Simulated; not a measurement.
Predicting one run from its neighbours: the energy against the cutoff, ZrC (I4mm, 2 atoms in the cell)

```
CELL_PARAMETERS angstrom
      0.00000     2.35705     2.35705
      2.35705     0.00000     2.35705
      2.35705     2.35705     0.00000
ATOMIC_POSITIONS crystal
  Zr 0.01061 0.01061 0.98939
  C  0.50000 0.50000 0.50000
```

Method of the run: PBE (plane waves, PAW).

Base settings: basis.ecutwfc = 420 eV; kpoints.mp_grid.grid = 12 12 12; hamiltonian.xc = pbe; hamiltonian.pseudopotentials = {kind: paw} (the program's default PAW files); scf.occupations.method = fermi_dirac; scf.occupations.width = 0.1 eV.

The last step of the ladder, which sets the zero, is basis.ecutwfc = 1010 eV.

The starting cell has typed, rounded lattice constants, without a prior relaxation at this level. Its lattice was rescaled by up to half a per cent. One atom was moved a little off its site on purpose.

An empirical form for the window shown: the miss falls exponentially with the largest wave vector, which goes as √cutoff: ln(ΔF) = a + b·√cutoff.

| basis.ecutwfc | √cutoff (√eV) | F less the last step's (meV/atom) | ln of it |
|---|---|---|---|
| 210 eV | 14.491 | 1051.54 | 6.958 |
| 230 eV | 15.166 | 614.88 | 6.421 |
| 250 eV | 15.811 | ? | ? |
| 295 eV | 17.176 | 86.71 | 4.463 |
| 335 eV | 18.303 | 25.81 | 3.251 |

**Question.** Fit the line to the 4 rows given and predict the withheld one.

**Answer.** Means: x̄ = 16.284, ȳ = 5.2733. Σ(x − x̄)(y − ȳ) = -9.110 and Σ(x − x̄)² = 9.337, so b = -0.9757 and a = ȳ − b·x̄ = 21.162; ΔF halves for each 0.71 in √cutoff. The largest residual of the fitted rows is 0.065. At x = 15.811 the line gives 5.735, that is 310 meV/atom. The run gave 343.66 meV/atom, a miss of 33.66 meV/atom (10 %). The table is a window of a longer ladder. The rows were chosen because the form fits them, the withheld one included, so this shows the method and is no test of the form.

Left out of this page: 10 runs of the series outside the window shown, repeating another row's setting, or not comparable.

Keys are those of the program.
